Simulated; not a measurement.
**Antifluorite Li2Se: smallest direct gap on the k points sampled by level of theory**

No measured value is used here.

| level (code) | value (eV) |
|---|---|
| LDA+SOC | 3.07 |
| BLYP | 3.61 |
| PBE+SOC | … |
| PBEsol+SOC | 3.11 |
| RPBE | … |
| r²SCAN+SOC | 3.94 |
| HSE06+SOC | … |
| PBE0 | 5.00 |
| r²SCAN0 | 5.40 |
| Hartree–Fock | 10.51 |
| G0W0@HSE06 | … |
| G0W0@PBEsol | 4.99 |

Problem. Complete the blanks.

Solution. 
- PBE+SOC, value (eV): 3.26
- RPBE, value (eV): 3.56
- HSE06+SOC, value (eV): 4.21
- G0W0@HSE06, value (eV): 5.53

At these levels the smallest gap is indirect and lower: LDA+SOC 2.68, BLYP 3.23, PBE+SOC 2.85, PBEsol+SOC 2.71, RPBE 3.13, r²SCAN+SOC 3.36, HSE06+SOC 3.68, PBE0 4.49, r²SCAN0 4.79, Hartree–Fock 9.54, G0W0@HSE06 5.06, G0W0@PBEsol 4.59 eV. Computed values are for a static lattice. Spin–orbit coupling is included only where a level's name says +SOC; with heavier elements it mostly lowers gaps and can invert bands.  G0W0@HSE06: GW on a hybrid start was not checked against another program. Values are at the measured cell. Cutoffs and k meshes differ between the levels. The program's density-functional and Hartree–Fock values are scalar-relativistic unless marked +SOC, with PAW data made under PBE.
